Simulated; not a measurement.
Start from SnO in the litharge type structure (space group P4/nmm, No. 129; a = 3.836 Å, c = 4.757 Å; layered, stacked along the Cartesian z axis). Axes: x, y, z lie along a, b, c of the conventional cell.

All numbers come from PBE-D3(BJ), without spin-orbit coupling, earlier PAW set.

Strains are applied to the cell and any free atomic positions relax; under biaxial strain the out-of-plane vector relaxes too.

One change was made to it. Results:

```json
[
 {"quantity": "band gap", "base": "zero", "after": "0.25 eV"},
 {"quantity": "pressure (mean of the normal stresses, compression positive)", "base": "0.0 GPa", "after": "-1.7 GPa"},
 {"quantity": "volume per atom", "base": "17.50 Å³", "after": "17.88 Å³"}
]
```

Question: Name the change that was made.
A. isotropic strain −3.61 %
B. biaxial strain +1.64 %, plane normal [001], relaxed out of plane
C. tensor shear ε_yz = −0.62 %
D. biaxial strain +1.35 %, plane normal [001], relaxed out of plane

Answer: B, biaxial strain +1.64 %, plane normal [001], relaxed out of plane. For comparison, the band gap in the other runs: isotropic strain −3.61 % gives zero; tensor shear ε_yz = −0.62 % gives zero; biaxial strain +1.35 %, plane normal [001], relaxed out of plane gives 0.20 eV.

No phonon test of stability was made. The final runs are not spin-polarised. The zero or small gap of SnO can change with the level of theory.
